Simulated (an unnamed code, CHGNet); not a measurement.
# BeF₂ (P3₁21, No. 152), equilibrium volume per atom

Reference value: 11.21 Å³/atom (measured, temperature not stated, no zero-point or thermal correction, from a published cell, temperature and pressure not stated; literature value).

Question: What do CHGNet-r²SCAN, LDA, PBE, rVV10, r²SCAN give, and how far is each from the reference?

Answer: 
```json
[
 {"level (code)": "CHGNet-r²SCAN (CHGNet)", "value (Å³/atom)": "10.53", "difference (%)": "-6.1"},
 {"level (code)": "LDA (unnamed code)", "value (Å³/atom)": "10.19", "difference (%)": "-9.1"},
 {"level (code)": "PBE (unnamed code)", "value (Å³/atom)": "11.98", "difference (%)": "+6.9"},
 {"level (code)": "rVV10 (unnamed code)", "value (Å³/atom)": "10.98", "difference (%)": "-2.1"},
 {"level (code)": "r²SCAN (unnamed code)", "value (Å³/atom)": "10.83", "difference (%)": "-3.4"}
]
```

The reference's temperature isn't stated, so close values are not ranked against it. Off by more than 3.8 % (a bound picked here): CHGNet-r²SCAN (-6.1 %), LDA (-9.1 %), PBE (+6.9 %).

The reference has no zero-point or thermal correction, while the calculations are for a static lattice, so the differences are not the levels' errors alone. A static lattice is as a rule a little smaller than the measured one.  Cutoffs differ between the levels. The unnamed code's density-functional and Hartree–Fock values are scalar-relativistic unless marked +SOC, with PAW data made under PBE.

Machine-learned potentials (CHGNet-r²SCAN) are trained on DFT data, which may include these solids.

Differences are worked out from the printed values.

The unnamed code is a first-principles code.
